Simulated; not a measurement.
```
AlP
1.0
    0.00000     2.73570     2.75388
    2.75388     0.00000     2.75388
    2.75388     2.73570     0.00000
P Al
1 1
Direct
  0.25000   0.25000   0.25000
  0.00000   0.00000   0.00000
```

No spin polarisation.

Computed with DFT with PBE, PAW potentials and a 420 eV plane-wave cutoff, no spin-orbit coupling. Γ-centred 10×10×10 mesh, Fermi–Dirac width 0.05 eV.

Task: What band gap does the calculation give?

Result: 1.58 eV.

Task: Predict the stress (xx, yy, zz, yz, xz, xy; compression positive).

Result: (0.41, 0.83, 0.41, 0.00, 0.00, 0.00) GPa.

The cells carry an imposed strain or load. Stability against distortions was not tested. The cell was made from AlP in the zinc blende structure (space group F-43m, No. 216) by this change: uniaxial strain ε_yy = −0.66 %.
